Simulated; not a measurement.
A junction of LiBr and NaCl (rock salt type) with the (110) plane, the lattice of BaO, plain interfaces has a valence offset of -1.25 eV and a conduction offset of -0.86 eV (NaCl less LiBr; cell of 7/7 layers).

Plane-wave PAW runs of the program at 420 eV without spin–orbit coupling: superlattices relaxed at PBE give the line-up of the potential, and HSE06 the edges of the strained bulks, on coarser meshes and at the points of PBE's edges. Conduction edges are the lowest valleys, and lattices are PBE's, which mostly lie over measured ones. Materials are held in the type named, stable or not, and perovskites are cubic and untilted by symmetry.

The pair is picked from cases where an offset moves by 0.05 eV or more; larger jumps than 0.2 eV per 1 % of strain, or 0.6 eV, are left out as doubtful line-ups.

### Question
How do they change on going to the lattice of LiBr, all else kept?

### Answer
The valence offset moves by +0.07 eV to -1.18 eV, and the conduction offset moves by -0.05 eV to -0.91 eV.
